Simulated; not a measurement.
Start from BeS in the zinc blende structure (space group F-43m, No. 216; a = 4.8761 Å). Axes: x, y, z lie along the cube axes.

The values are results of Kohn–Sham DFT with the PBE functional, run with PAW and 420 eV plane waves, spin-orbit coupling left out, not measurements.

Strains are applied to the cell and any free atomic positions relax; under biaxial strain the out-of-plane vector relaxes too.

One change was made to it. Results:

The shortest interatomic distance shrinks by 0.004 Å, from 2.111 Å to 2.107 Å; the electron mass becomes 0.83 mₑ along k, 0.29 mₑ across (at X) (base: 0.84 mₑ along k, 0.29 mₑ across (at X)).

**Question.** What was done to the base?
A. biaxial strain −0.50 %, plane normal [001], relaxed out of plane
B. biaxial strain −2.00 %, plane normal [001], relaxed out of plane
C. biaxial strain +1.50 %, plane normal [001], relaxed out of plane
D. biaxial strain +1.00 %, plane normal [001], relaxed out of plane

**Answer.** A, biaxial strain −0.50 %, plane normal [001], relaxed out of plane. For comparison, the electron mass in the other runs: biaxial strain +1.00 %, plane normal [001], relaxed out of plane gives 0.82 mₑ along k, 0.30 mₑ across (at X); biaxial strain +1.50 %, plane normal [001], relaxed out of plane gives 0.81 mₑ along k, 0.30 mₑ across (at X); biaxial strain −2.00 %, plane normal [001], relaxed out of plane gives 0.80 mₑ along k, 0.29 mₑ across (at X).

The levels and masses belong to the bands next to the band gap. Effective masses come from finite differences of ±0.01 Å⁻¹. Along k means along the line from Γ to the band edge. Whether these cells are dynamically stable was not tested.
